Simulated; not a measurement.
Reference: MgB$_{2}$ (P6/mmm), PBEsol, DFPT electron-phonon coupling, linearised Boltzmann equation (plane waves, PAW, scalar-relativistic); axes and stresses refer to this cell.

```
CELL_PARAMETERS angstrom
      3.06608     0.00000     0.00000
     -1.53304     2.65530     0.00000
      0.00000     0.00000     3.48922
ATOMIC_POSITIONS crystal
  Mg 0.00000 0.00000 0.00000
  B  0.66667 0.33333 0.50000
  B  0.33333 0.66667 0.50000
```

The electron-phonon coupling λ is 0.58, the mean free path at 300 K is 19.6 nm and the resistivity at 300 K is 5.8 μΩ·cm.

**Question.** Change: hydrostatic pressure 15 GPa. What happens to electron-phonon coupling λ, mean free path at 300 K, resistivity at 300 K?

**Answer.** electron-phonon coupling λ drops to 0.50; mean free path at 300 K increases to 25 nm; resistivity at 300 K drops to 4.1 μΩ·cm.

Metals; harmonic phonons alone scatter; means over directions. The mean free path is weighted by the current that each state carries. Halving the electron mesh moves these values by up to 3 %; q meshes are mostly untested. Spin-orbit coupling is left out unless a row names it. Stresses and pressures are the targets of the relaxation.  The structure type is held under load, also where the real crystal would transform.
